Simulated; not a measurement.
We look at the energy of the reaction as written. Reaction: cell B → cell A. Negative: the products are lower in energy.

Cell A: a slab of Au (fcc, Fm-3m) cut along (100), 9 atoms, square cell of 2.94 Å (8.6 Å²), symmetry P4/mmm within 0.02 Å, 16.6 Å thick under 16 Å of vacuum, in-plane vectors held at the crystal's; planes from bottom to top: Au × 9; all atoms within 0.5 Å of the crystal's sites, in a cell too small to show a reconstruction; spin state with PBE: run without spin, k-point mesh 16×16×1.
```xyz
9
Lattice="2.9402 0.0000 0.0000 0.0000 2.9402 0.0000 0.0000 0.0000 32.6324" Properties=species:S:1:pos:R:3 pbc="T T T"
Au     0.0000     0.0000     8.0387
Au     1.4701     1.4701    10.0858
Au     0.0000     0.0000    12.1633
Au     1.4701     1.4701    14.2397
Au     0.0000     0.0000    16.3162
Au     1.4701     1.4701    18.3927
Au     0.0000     0.0000    20.4691
Au     1.4701     1.4701    22.5466
Au     0.0000     0.0000    24.5937
```

Cell B: a slab of Au (fcc, Fm-3m) cut along (111), 9 atoms, hexagonal cell of 2.94 Å (7.5 Å²), symmetry P-3m1 within 0.02 Å, 19.2 Å thick under 16 Å of vacuum, in-plane vectors held at the crystal's; planes from bottom to top: Au × 9; all atoms within 0.5 Å of the crystal's sites, in a cell too small to show a reconstruction; spin state with PBE: run without spin, k-point mesh 18×18×1.
```yaml
crystal:
  lattice:
    - [2.94022, 0.00000, 0.00000]
    - [1.47011, 2.54630, 0.00000]
    - [0.00000, 0.00000, 35.20543]
  atoms:
    - { symbol: Au, position: [0.33333, 0.33333, 0.22727] }
    - { symbol: Au, position: [0.66667, 0.66667, 0.29618] }
    - { symbol: Au, position: [0.00000, 0.00000, 0.36394] }
    - { symbol: Au, position: [0.33333, 0.33333, 0.43194] }
    - { symbol: Au, position: [0.66667, 0.66667, 0.50000] }
    - { symbol: Au, position: [0.00000, 0.00000, 0.56806] }
    - { symbol: Au, position: [0.33333, 0.33333, 0.63606] }
    - { symbol: Au, position: [0.66667, 0.66667, 0.70382] }
    - { symbol: Au, position: [0.00000, 0.00000, 0.77273] }
```

Computed with an electronic-structure code (plane waves, PAW), the program's default PAW set, cutoff 420 eV, 500 eV for r2SCAN. The structures are at rest with PBE, within the held lattices; other levels are single points on them. Neutral cells; Fermi-Dirac smearing of at most 0.10 eV in the solids, energies taken to zero width. The lattices are those relaxed with PBE, so at other levels the solids can be strained, which adds to the spread. A dispersion term (D3(BJ), or D4 for r2SCAN) was computed beside these levels and is taken off wherever the name lacks it. No zero-point or thermal terms. The structures are the rest points that the relaxations reached, not proven lowest. The runs are scalar-relativistic, without spin-orbit coupling. Values are for these cell sizes. The cells' k-point meshes differ in density, so the last digit is unsettled.

Task: What value does PBE give?

Result: 0.27 eV, for cell B → cell A.

Task: List the value at the remaining levels and say how far they part.

Result: 
```json
[
 {"Method": "r2SCAN", "value (eV)": "0.30", "less PBE": "0.03"}
]
```

The levels shown span only 0.03 eV, too little to tell them apart.

The program is a quantum-chemistry and plane-wave code.
